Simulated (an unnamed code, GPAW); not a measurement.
TaGa₃ (I4/mmm, 4 atoms in the cell) computed with different codes at matched settings

Self-consistent single point.

```xyz
4
Lattice="-1.8952 1.8952 4.3319 1.8952 -1.8952 4.3319 1.8952 1.8952 -4.3319" Properties=species:S:1:pos:R:3 pbc="T T T"
Ta     0.0000     0.0000     0.0000
Ga     0.0000     0.0000     4.3319
Ga     0.0000     1.8952     2.1659
Ga     1.8952     0.0000     2.1659
```

Shared settings, as the unnamed code writes them: kpoints.mp_grid.grid = 9 9 9; scf.occupations.method = fermi_dirac; scf.occupations.width = 0.0073 Ry. Potentials and cutoffs stand in the table. The potentials also differ in their valence: the unnamed code treats 52 electrons in the cell, with gallium's 3d shell among them, and GPAW 22, with that shell frozen in the core. The pressures therefore don't compare the programs alone.

| code | model | pressure (GPa) | cutoff |
|---|---|---|---|
| unnamed code | PBEsol, PAW files made with PBE | -1.36 | default |
| GPAW | PBEsol, GPAW PAW datasets PBEsol (made by gpaw-setup) | -0.09 | 550 eV |

On the unnamed code's run: spin-orbit coupling is off. Spin polarisation is off.

The spread over the programs that give each value: pressure within 1.27 GPa.

The unnamed code's pressure is given at a fixed set of plane waves, as the other plane-wave codes print theirs; with its correction for the finite basis it is -1.31 GPa.

The starting cell comes from a database of computed structures (which also holds hypothetical and non-ambient phases and stackings), without a prior relaxation at this level.

Left out of this page: ABINIT (with a known weakness of the program); FLEUR (not drawn, or without a comparable value); SIESTA (unsound by tests on forces, stress, charge or solver warnings).

Keys are those of the unnamed code.
